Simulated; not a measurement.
Surface: Si(111) 1x1 surface, 6 top atoms, 3 bilayers, bottom bilayer H-capped and fixed, every top atom capped by F; cell 11.5 x 6.6 Å; about 7 Å thick over the host's atoms, 18 atoms held. All values below come from PBE-D3(BJ) (plane waves to 420 eV, PAW). k mesh 1 x 2 x 1. The slab states were run without spin polarisation. Results hold for this slab, coverage and mesh. All energies are electronic energies at 0 K, without vibrations. Each state was relaxed from one prepared geometry.

End state of this step: SiH4 swaps its H for the surface F. Atoms near the product:

```
atom    x (Å)  y (Å)   z (Å)
------  -----  -----  ------
F(15)   1.949  3.345  11.121
F(30)   3.840  0.010  11.116
F(31)   6.756  2.383  13.073
F(46)   7.643  0.005  11.126
F(47)   9.577  3.355  11.127
Si(a0)  5.502  1.627  13.767
H(a1)   5.663  0.163  13.553
H(a2)   5.511  1.961  15.219
H(a3)   5.740  3.371  11.024
H(a4)   4.261  2.133  13.117
```

Q: What energy does it take to move SiH3F into the gas, one a cell, with the surface relaxed behind it, and what are its closest contacts before it leaves?

A: 0.19 eV. Its closest contacts to the rest of the cell: F(31)...H(a3) 2.49 Å, H(a4)...H(a3) 2.85 Å, H(a4)...F(30) 2.95 Å.
